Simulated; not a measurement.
Abridged output:

```
Relaxation: its limit of steps is 30 (relax.max_steps)
Pseudopotential: Se, paw, valence charge 16
Pseudopotential: Zn, paw, valence charge 12
Crystal: 2 atoms, lattice volume = 45.462 Å³
Basis set: ecut = 500 eV, 1139 PW (Γ), exchange–correlation on 120×120×120 points (64 copies of the dense FFT grid, shifted against one another)
Bands: 18, of which v1, the nominal top of the filled ones, is band 14 counted from 1 (13 counted from 0)
Symmetry: 24 space group operations
k-points: 364 of 12167 (time reversal used)
Functional: x = r2scan, c = r2scan; τ floored in thin density (d = 2e-4 eV/Å³)
SCF iter   1: F=—  HF=-8805.814049 eV  |F-HF|=—  |Δ(HF+E_count)|=         —  Δρ=1.97e-2  dr2=8.92e-2  dr2_τ=5.29e-3  ethr=1.77e-3  ⟨swp⟩=5.9  Hψ=35576  notcnv=0
SCF iter   2: F=—  HF=-8805.793570 eV  |F-HF|=—  |Δ(HF+E_count)|=   2.05e-2  Δρ=3.22e-3  dr2=4.53e-3  dr2_τ=3.43e-4  ethr=3.19e-4  ⟨swp⟩=2.0  Hψ=13836  notcnv=0
SCF 1 converged in 11 iterations: F = -8805.788672 eV  dr2 = 7.91e-11
relax step   1: F+E_penalty+E_count = -8805.78867247 eV  Δ(F+E_penalty+E_count) = +0.000e0 eV  max|allowed force component| = 1.342e-16 eV/Å  Δτ_max = 0.0000 Å  (11 SCF iters, accepted)
Crystal: 2 atoms, lattice volume = 45.462 Å³
SCF iter   1: F=—  HF=-8805.788672 eV  |F-HF|=—  |Δ(HF+E_count)|=         —  Δρ=4.99e-7  dr2=7.91e-11  dr2_τ=8.00e-13  ethr=1.00e-12  ⟨swp⟩=2.0  Hψ=34058  notcnv=0
SCF iter   2: F=-8805.788672 eV  HF=-8805.788672 eV  |F-HF|=1.09e-11  |Δ(HF+E_count)|=  3.82e-11  Δρ=2.36e-7  dr2=3.73e-11  dr2_τ=6.30e-13  ethr=1.00e-12  ⟨swp⟩=4.1  Hψ=22621  notcnv=0
SCF 2 converged in 2 iterations: F = -8805.788672 eV  dr2 = 3.73e-11
SCF converged after 2 iterations
Free energy (F): -8805.788672 eV
Internal energy: -8805.787847 eV  (E = F + TS)
E sigma→0 (E₀):  -8805.788260 eV
Entropy (-TS):   -0.000825 eV (-0.413 meV/atom)
Fermi energy:    6.282318 eV
--- Forces (eV/Å), atoms counted from 1 ---
  atom   1  Se     0.00000000    -0.00000000     0.00000000
  atom   2  Zn    -0.00000000    -0.00000000     0.00000000
--- Stress (GPa, compression-positive) ---
       -0.177749       0.000000      -0.000000
       -0.000000      -0.177749       0.000000
       -0.000000       0.000000      -0.177749
  P = ⅓ Tr σ = -0.1777 GPa (-1.777 kbar)
--- Relaxed structure (1 steps of the walk, 1 accepted, 0 SCFs on fresh bases) ---
  atoms:
    - { symbol: Se, position: [0.75, 0.75, 0.75] }
    - { symbol: Zn, position: [0.0, 0.0, 0.0] }
```

**Question.** The cell was given a total charge of +0.045462 e, with a uniform compensating background and the lattice held fixed. What was computed, and what are the main results?

**Answer.** ZnSe (space group F-43m, No. 216), 2 atoms in the cell, with DFT with r2SCAN, PAW potentials and a 500 eV plane-wave cutoff, spin-orbit coupling left out. The last SCF converged to F = -8805.788672 eV, or -4402.8943 eV per atom. The total energy compares only with runs of the same code, potentials and settings.

The cell is hole-doped, with 0.045462 holes per cell (about 1e21 cm⁻³) against a uniform background. Its energy and stress depend on the choice of the potential's zero, so neither the total energy nor the printed pressure compares directly with the neutral cell's. Relaxations can't break the symmetry they start with, and stability was not tested.

Keys are those of the program.
